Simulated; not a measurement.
# H on monolayer hBN, one in a 3x3 cell, started at the site 'top B'

Level of theory: PBE (plane waves to 420 eV, PAW).

Slab: 19 atoms; k 3x3x1, smearing 0.01 eV, dipole-corrected; 1 atoms held, the rest relaxed; no symmetry held; spin-polarised, ending with about 1.0 μB a cell; orders that need a larger cell were not tried, no spin-orbit, no U, no dispersion correction. At the end it is bonded to B. In PBE it is, or lies within 0.03 eV of, the lowest of the starts that converged.

The adsorption energy against ½ H2(g) comes out as 2.28 eV and the gap of the slab on its k-mesh comes out as 0.75 eV. The highest filled level below the top vacuum level is 5.46 eV. The change of the step from the bottom to the top vacuum level, against the clean slab is -0.054 eV and the energy released by relaxation is 0.78 eV. The height of the binding atom over the mean of the host atoms within 0.3 Å of the top one is 1.592 Å. The magnetic moment of the cell is 1.00 μB and the nearest host atoms of the binding atom is B at 1.36 Å, N at 2.17 Å, N at 2.17 Å. The largest move of a host atom is 0.26 Å and the cost is roughly 2.5 core-minutes.

A negative adsorption energy means that the adsorbate is more stable on the surface than in its reference.
